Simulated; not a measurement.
**Fe3B: response to strain**

The reference is Fe₃B (space group Pnma, No. 62; a = 5.247 Å, b = 6.523 Å, c = 4.321 Å; ferromagnetic; a cell from a computed database, its experimental status unchecked). Axes: x, y, z lie along a, b, c of the conventional cell.

Strains are applied to the cell and any free atomic positions relax; under biaxial strain the out-of-plane vector relaxes too.

The values are results of PBEsol (plane waves to 420 eV, PAW, without spin-orbit coupling), not measurements.

| variant | volume per atom | largest site moment |
|---|---|---|
| base | 9.24 Å³ | 2.00 μB |
| biaxial strain −2.97 %, plane normal [001], relaxed out of plane | 8.98 Å³ | … |
| isotropic strain +0.99 % | 9.52 Å³ | 2.10 μB |
| uniaxial strain ε_xx = −5.15 % | 8.77 Å³ | … |

Problem. Complete the table.

Solution. 
- biaxial strain −2.97 %, plane normal [001], relaxed out of plane, largest site moment: 1.93 μB
- uniaxial strain ε_xx = −5.15 %, largest site moment: 1.83 μB

The magnetic state is the one reached from the starting moments; the real material's order can differ, and small cells can't hold many antiferromagnetic ones. Whether these cells are dynamically stable was not tested.

The program is a quantum-chemistry and plane-wave code.
